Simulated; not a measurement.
The slab is Si(111) 1x1 surface, 6 top atoms, 3 bilayers, bottom bilayer H-capped and fixed, every top atom capped by H; cell 11.5 x 6.6 Å; two neighbouring H replaced by OH; about 9 Å thick over its heavy atoms, 18 atoms held. These are PBE-D3(BJ) (plane waves to 420 eV, PAW) values and carry that method's errors. Sampling: 1x2x1 k points. The slab states were run without spin polarisation. No Hubbard U. Results hold for this slab, coverage and mesh. Electronic energies at 0 K: ends relaxed, saddle points by climbing-image NEB or a search from the band's top, no zero-point energy. A partial Hessian shows a single imaginary mode at the top, within the atoms moved. The relaxed ends are local minima reached from one prepared geometry each.

Structure at the top of the path for: H2O attacks the fragment of TiCl4 (twice exchanged) and HCl forms, starting from the surface left by an earlier step (the surface fragment of TiCl4 exchanges a second ligand with a neighbouring O-H group), after HCl has left.

```yaml
crystal:
  lattice:
    - [11.50074, 0.00000, 0.00000]
    - [0.00000, 6.63995, 0.00000]
    - [0.00000, 0.00000, 28.50000]
  atoms:
    - { symbol: Si, position: [0.00052, 0.00631, 0.33511] }
    - { symbol: Si, position: [0.17498, 0.50697, 0.33253] }
    - { symbol: Si, position: [0.16614, 0.17114, 0.30667] }
    - { symbol: Si, position: [0.00123, 0.66941, 0.31021] }
    - { symbol: Si, position: [0.16594, 0.16978, 0.22450] }
    - { symbol: Si, position: [0.00060, 0.66730, 0.22684] }
    - { symbol: Si, position: [0.99928, 0.33558, 0.19768] }
    - { symbol: Si, position: [0.16448, 0.83617, 0.19701] }
    - { symbol: Si, position: [0.00000, 0.33333, 0.11529] }
    - { symbol: Si, position: [0.16667, 0.83333, 0.11529] }
    - { symbol: Si, position: [0.16667, 0.50000, 0.08783] }
    - { symbol: Si, position: [0.00000, 0.00000, 0.08783] }
    - { symbol: H, position: [0.16670, 0.50026, 0.03509] }
    - { symbol: H, position: [0.00001, 0.00026, 0.03509] }
    - { symbol: H, position: [0.00195, 0.01311, 0.38775] }
    - { symbol: Si, position: [0.33314, 0.00102, 0.33070] }
    - { symbol: Si, position: [0.49120, 0.50313, 0.33272] }
    - { symbol: Si, position: [0.50033, 0.16911, 0.30618] }
    - { symbol: Si, position: [0.33359, 0.67433, 0.30019] }
    - { symbol: Si, position: [0.50065, 0.16919, 0.22415] }
    - { symbol: Si, position: [0.33353, 0.67009, 0.21981] }
    - { symbol: Si, position: [0.33324, 0.33227, 0.19686] }
    - { symbol: Si, position: [0.50244, 0.83561, 0.19691] }
    - { symbol: Si, position: [0.33333, 0.33333, 0.11529] }
    - { symbol: Si, position: [0.50000, 0.83333, 0.11529] }
    - { symbol: Si, position: [0.50000, 0.50000, 0.08783] }
    - { symbol: Si, position: [0.33333, 0.00000, 0.08783] }
    - { symbol: H, position: [0.50003, 0.50026, 0.03509] }
    - { symbol: H, position: [0.33334, 0.00026, 0.03509] }
    - { symbol: H, position: [0.33301, 0.98721, 0.38320] }
    - { symbol: Si, position: [0.66596, 0.00565, 0.33493] }
    - { symbol: Si, position: [0.83342, 0.50118, 0.33601] }
    - { symbol: Si, position: [0.83329, 0.16945, 0.30786] }
    - { symbol: Si, position: [0.66487, 0.66795, 0.31058] }
    - { symbol: Si, position: [0.83332, 0.16766, 0.22546] }
    - { symbol: Si, position: [0.66598, 0.66687, 0.22705] }
    - { symbol: Si, position: [0.66740, 0.33553, 0.19767] }
    - { symbol: Si, position: [0.83322, 0.83250, 0.19849] }
    - { symbol: Si, position: [0.66667, 0.33333, 0.11529] }
    - { symbol: Si, position: [0.83333, 0.83333, 0.11529] }
    - { symbol: Si, position: [0.83333, 0.50000, 0.08783] }
    - { symbol: Si, position: [0.66667, 0.00000, 0.08783] }
    - { symbol: H, position: [0.83336, 0.50026, 0.03509] }
    - { symbol: H, position: [0.66667, 0.00026, 0.03509] }
    - { symbol: H, position: [0.66386, 0.01367, 0.38758] }
    - { symbol: H, position: [0.83389, 0.49737, 0.38867] }
    - { symbol: O, position: [0.45419, 0.49632, 0.38990] }
    - { symbol: O, position: [0.21128, 0.51309, 0.38969] }
    - { symbol: Ti, position: [0.33225, 0.50007, 0.42996] }
    - { symbol: Cl, position: [0.16182, 0.41776, 0.49727] }
    - { symbol: Cl, position: [0.37030, 0.78372, 0.47040] }
    - { symbol: O, position: [0.35812, 0.25478, 0.46334] }
    - { symbol: H, position: [0.26324, 0.28446, 0.48640] }
    - { symbol: H, position: [0.37439, 0.11448, 0.45479] }
```

| Property | Value |
|---|---|
| Forward barrier, from H2O already bound to Ti | 0.61 eV |
| Backward barrier, from the formed HCl still at the surface | 0.31 eV |
| Steps of the saddle search | 12 |
| Barrier without the D3 term at these geometries | 0.55 eV |
| Cost of this run | very roughly 27 core-minutes |
